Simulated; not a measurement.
zinc blende GaSb, (001) cell, strained to InSb (held in plane at the lattice of InSb): strain +6.87 and +6.87 % in plane, -6.30 % along the normal after relaxing.

```xyz
4
Lattice="4.6965 0.0000 0.0000 0.0000 4.6965 0.0000 0.0000 0.0000 5.8237" Properties=species:S:1:pos:R:3 pbc="T T T"
Ga     0.0000     0.0000     0.0000
Sb     2.3482     0.0000     1.4559
Ga     2.3482     2.3482     2.9119
Sb     0.0000     2.3482     4.3678
```

Values marked by level come from PBE (plane waves to 420 eV, PAW); r2SCAN (plane waves to 500 eV, PAW); HSE06 (plane waves to 420 eV, PAW). Geometries and values that name no level are of the first. Scalar-relativistic, without spin–orbit coupling; with elements this heavy it can move edges by tenths of an eV. Its k-point mesh 7×7×5, Fermi–Dirac width 0.01 eV. HSE06 ran on meshes of its own (4×4×4); its edges and gaps are taken over the mesh and over extra points off it, mostly where PBE has its edges.

All levels ran on one geometry.

```tsv
level	mesh	gap (eV)	valence edge over the mean potential (eV)	conduction edge (eV)
PBE	7×7×5	closed, bands overlapping by 0.2	–	–
r2SCAN	7×7×5	under 0.05	–	–
HSE06	4×4×4	[?]	[?]	[?]
```

Q: Complete the blanks.

A: 
- HSE06, gap (eV): 0.12
- HSE06, valence edge over the mean potential (eV): 1.77
- HSE06, conduction edge (eV): 1.88
